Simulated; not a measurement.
Output of an unnamed-code run (abridged):

```
WARN dft: RAYON_NUM_THREADS=1 ignored (pool sized by the plan → 1); use --threads N
Pseudopotentials: kind: paw
Pseudopotential: Mg, paw, valence charge 10
Pseudopotential: Al, paw, valence charge 3
Pseudopotential: O, paw, valence charge 6
Crystal: 14 atoms, lattice volume = 140.878 Å³
Basis set: ecut = 420 eV, 2733 PW (Γ), exchange–correlation on 80×80×80 points (8 copies of the dense FFT grid, shifted against one another)
Bands: 54, of which v1, the nominal top of the filled ones, is band 40 counted from 1 (39 counted from 0)
Symmetry: 48 space group operations
Space group: Fd-3m (ITA 227), of the structure as read, at distance tolerance 5.2e-5 Å
k-points: 8 of 64
Initial density: superposition of atomic densities (chi_scale 0.1, normalization cell, long waves kept (reshape's long-wave potential 0.14 eV rms))
Initial wavefunctions: pseudopotential atomic-orbital guess
Eigensolver: davidson
Functional: x = pbe(κ = 0.804, μ = 0.2195149727645171), c = pbe(β = 0.06672455060314922)
SCF iter   1: F=—  HF=-10562.220919 eV  |F-HF|=—  |Δ(HF+E_count)|=         —  Δρ=9.90e-2  dr2=1.38e1  ethr=3.10e-3  ⟨swp⟩=6.9  Hψ=1990  notcnv=0  defer=13
all-band conjugate gradients solve this SCF's bands
preconditioner: auto → Resta (q_TF=auto, 2.483 Å⁻¹)
SCF iter   2: F=—  HF=-10558.979111 eV  |F-HF|=—  |Δ(HF+E_count)|=    3.24e0  Δρ=4.34e-2  dr2=1.94e0  ethr=3.10e-3  ⟨swp⟩=2.9  Hψ=881  notcnv=0  defer=66
SCF iter   3: F=—  HF=-10558.679453 eV  |F-HF|=—  |Δ(HF+E_count)|=   3.00e-1  Δρ=1.78e-2  dr2=4.54e-1  ethr=2.42e-3  ⟨swp⟩=2.8  Hψ=648  notcnv=0  defer=66
SCF iter   4: F=—  HF=-10558.644642 eV  |F-HF|=—  |Δ(HF+E_count)|=   3.48e-2  Δρ=2.86e-3  dr2=1.12e-2  ethr=5.68e-4  ⟨swp⟩=3.0  Hψ=632  notcnv=0  defer=66
SCF iter   5: F=—  HF=-10558.651584 eV  |F-HF|=—  |Δ(HF+E_count)|=   6.94e-3  Δρ=8.85e-4  dr2=1.11e-3  ethr=1.40e-5  ⟨swp⟩=2.2  Hψ=679  notcnv=0  defer=65
SCF iter   6: F=—  HF=-10558.653019 eV  |F-HF|=—  |Δ(HF+E_count)|=   1.44e-3  Δρ=1.41e-4  dr2=2.86e-5  ethr=1.38e-6  ⟨swp⟩=2.0  Hψ=628  notcnv=0  defer=65
SCF iter   7: F=—  HF=-10558.653133 eV  |F-HF|=—  |Δ(HF+E_count)|=   1.14e-4  Δρ=2.83e-5  dr2=8.46e-7  ethr=3.58e-8  ⟨swp⟩=2.0  Hψ=658  notcnv=0  defer=65
SCF iter   8: F=-10558.653134 eV  HF=-10558.653134 eV  |F-HF|=3.30e-8  |Δ(HF+E_count)|=   8.67e-7  Δρ=4.46e-6  dr2=2.52e-8  ethr=1.25e-10  ⟨swp⟩=13.8  Hψ=2498  notcnv=0
SCF 1 converged in 8 iterations: F = -10558.653134 eV  dr2 = 2.52e-8
SCF converged after 8 iterations
Free energy (F): -10558.653134 eV
Harris-Foulkes:  -10558.653134 eV  (|F-HF|=3.30e-8)
Internal energy: -10558.653134 eV  (E = F + TS)
E sigma→0 (E₀):  -10558.653134 eV
Fermi energy:    8.283288 eV
--- Per-component energies (eV) ---
  E_band       = -646.085830
  E_kinetic    = 1612.051643
  E_local      = -6071.908877  (includes V_loc(G=0)·N_el)
  E_nonlocal   = 842.185748
  E_hartree    = 2175.765603
  E_xc         = -788.764412
  E_vxc        = -932.511201  (∫ρ·V_xc dr)
  E_paw        = -3781.865675  (= ΣΔE_a)
  E_vpaw       = -447.446191  (= ΣTr[D̂ρ^β])
  E_aug_tail   = 0.005955  (compensation charges beyond the density's cutoff)
  E_ewald      = -4546.123119
  E_smearing   = -0.000000  (= −TS)
  E_closure    = -0.000000  (closes the sum)
  Σ components = -10558.653134   (vs F -10558.653134, Δ=0.00e0)
--- Forces (eV/Å), atoms counted from 1 ---
  atom   1  Mg    -0.00000000     0.00000000    -0.00000000
  atom   2  Mg     0.00000000     0.00000000     0.00000000
  atom   3  Al     0.00000000     0.00000000     0.00000000
  atom   4  Al     0.00000000    -0.00000000    -0.00000000
  atom   5  Al     0.00000000     0.00000000    -0.00000000
  atom   6  Al     0.00000000    -0.00000000     0.00000000
  atom   7  O     -0.05219091    -0.05219091    -0.05219091
  atom   8  O      0.05219091    -0.05219091    -0.05219091
  atom   9  O      0.05219091     0.05219091    -0.05219091
  atom  10  O     -0.05219091     0.05219091    -0.05219091
  atom  11  O     -0.05219091     0.05219091     0.05219091
  atom  12  O      0.05219091     0.05219091     0.05219091
  atom  13  O      0.05219091    -0.05219091     0.05219091
  atom  14  O     -0.05219091    -0.05219091     0.05219091
  max |Σ_I F_I| component: 4.16e-17 eV/Å
--- Stress (GPa, compression-positive) ---
       -5.808740      -0.000000      -0.000000
        0.000000      -5.808740       0.000000
       -0.000000      -0.000000      -5.808740
  P = ⅓ Tr σ = -5.8087 GPa (-58.087 kbar)
  The stress holds the Pulay correction. Without it, at fixed plane waves, as pw.x and ABINIT print it: P = -6.1999 GPa
--- Band table (eV; the first three rows and the last of 8) ---
  k-point 0: bands = ["-66.1408", "-66.1404", "-32.9043", "-32.9043", "-32.9043", "-32.9021", "-32.9021", "-32.9021", "-12.0894", "-10.7402", "-10.2375", "-10.2375", "-10.2375", "-9.9121", "-9.9121", "-9.9121", "0.6832", "0.6832", "0.6832", [...]
  k-point 1: bands = ["-66.1407", "-66.1405", "-32.9045", "-32.9045", "-32.9043", "-32.9021", "-32.9020", "-32.9020", "-11.9373", "-10.8814", "-10.3464", "-10.1980", "-10.1980", "-9.9643", "-9.9643", "-9.8885", "0.9127", "0.9127", "0.9986", [...]
  k-point 2: bands = ["-66.1407", "-66.1405", "-32.9046", "-32.9046", "-32.9043", "-32.9022", "-32.9019", "-32.9019", "-11.6911", "-11.1524", "-10.3961", "-10.1185", "-10.1185", "-10.0563", "-10.0563", "-9.8867", "1.2327", "1.2327", "1.4478", [...]
  k-point 7: bands = ["-66.1406", "-66.1406", "-32.9048", "-32.9048", "-32.9032", "-32.9032", "-32.9016", "-32.9016", "-11.3705", "-11.3705", "-10.4425", "-10.4425", "-10.0298", "-10.0298", "-9.9276", "-9.9276", "1.6077", "1.6077", "1.8462", [...]
```

The structure:

```
CELL_PARAMETERS angstrom
      0.00000     4.12989     4.12989
      4.12989     0.00000     4.12989
      4.12989     4.12989     0.00000
ATOMIC_POSITIONS crystal
  Mg 0.25000 0.25000 0.25000
  Mg 0.00000 0.00000 0.00000
  Al 0.12500 0.62500 0.62500
  Al 0.62500 0.62500 0.12500
  Al 0.62500 0.12500 0.62500
  Al 0.62500 0.62500 0.62500
  O  0.86128 0.86128 0.86128
  O  0.83384 0.38872 0.38872
  O  0.86128 0.86128 0.41616
  O  0.38872 0.83384 0.38872
  O  0.41616 0.86128 0.86128
  O  0.38872 0.38872 0.38872
  O  0.86128 0.41616 0.86128
  O  0.38872 0.38872 0.83384
```

Problem. Write an input that gives this output.

Solution. Other spellings and defaults could give the same log, and not every line can be read from it. The input that was run (DFT, PBE, plane waves, PAW files):

Unnamed-code input:
```yaml
# MgAl2O4
crystal:
  lattice:
    - [0.000000, 4.129887, 4.129887]
    - [4.129887, 0.000000, 4.129887]
    - [4.129887, 4.129887, 0.000000]
  atoms:
    - { symbol: Mg, position: [0.250000, 0.250000, 0.250000] }
    - { symbol: Mg, position: [0.000000, 0.000000, 0.000000] }
    - { symbol: Al, position: [0.125000, 0.625000, 0.625000] }
    - { symbol: Al, position: [0.625000, 0.625000, 0.125000] }
    - { symbol: Al, position: [0.625000, 0.125000, 0.625000] }
    - { symbol: Al, position: [0.625000, 0.625000, 0.625000] }
    - { symbol: O, position: [0.861280, 0.861280, 0.861280] }
    - { symbol: O, position: [0.833840, 0.388720, 0.388720] }
    - { symbol: O, position: [0.861280, 0.861280, 0.416160] }
    - { symbol: O, position: [0.388720, 0.833840, 0.388720] }
    - { symbol: O, position: [0.416160, 0.861280, 0.861280] }
    - { symbol: O, position: [0.388720, 0.388720, 0.388720] }
    - { symbol: O, position: [0.861280, 0.416160, 0.861280] }
    - { symbol: O, position: [0.388720, 0.388720, 0.833840] }
basis:
  ecutwfc: 420.0 eV
kpoints:
  mp_grid: { grid: [4, 4, 4] }
hamiltonian:
  xc: pbe
  pseudopotentials: { paw: { folder: ./paw }, kind: paw }
scf:
  occupations: { method: gaussian, width: 0.05 eV }
output:
  forces: true
  eigenvalues: true
  stress: true
```

The starting cell comes from a database of computed structures (which also holds hypothetical and non-ambient phases and stackings), without a prior relaxation at this level. Its lattice was rescaled by a random factor within 2.5 % of one. With a pressure of about -6 GPa the cell is away from its equilibrium volume at this level. The unnamed code's pressure includes its estimate of the finite-basis (Pulay) stress.

The unnamed code is an electronic-structure program.
